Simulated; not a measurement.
Localised support functions against plane waves: [110] wire, round, 1.04 nm across, 4 periods a cell, H-ended

Si64H40, 104 atoms, zone centre alone, PBE, one geometry. Rule: support functions less plane waves on one geometry. Spin-orbit coupling is left out.

```json
[
 {"pair": "support functions, medium against plane waves", "free energy, first less second (meV/atom)": "-1.06", "force difference, rms (meV/Å)": "1.3", "largest (meV/Å)": "2.8", "gaps (eV)": "1.798 / 1.798", "cost of the first against the second (rough)": "5"}
]
```
